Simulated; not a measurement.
Consider a (001) superlattice of 6 layers of CaS and 6 of LiBr (both in the rock salt type), in-plane lattice that of CaS; the cell holds Ca6S6Li6Br6. Offsets are the edge of LiBr less that of CaS.

Values marked by level come from PBE (plane waves to 420 eV, PAW); HSE06 (plane waves to 420 eV, PAW). Geometries and values that name no level are of the first. Spin–orbit coupling is left out; PBE gaps are too small against experiment. Its k-point mesh 6×6×1, Fermi–Dirac width 0.01 eV. HSE06 ran on meshes of its own (5×5×4); its edges and gaps are taken over the mesh and over extra points off it, mostly where PBE has its edges.

Q: Predict its period, gap and band alignment.

A: period: 33.34 Å
in-plane lattice vector: 4.039 Å
strain of bulk LiBr held on this lattice, in plane and along the normal: +3.66 %, then -2.75 %
PBE gap of the superlattice over the mesh and listed points off it: 2.48 eV
valence offset, LiBr less CaS (PBE): -0.81 eV
conduction offset, LiBr less CaS (PBE): +1.49 eV
alignment (PBE): type I (straddling)
valence offset, LiBr less CaS (HSE06 edges on the PBE line-up): -1.02 eV
conduction offset, LiBr less CaS (HSE06 edges on the PBE line-up): +1.43 eV
alignment (HSE06 edges on the PBE line-up): type I (straddling)
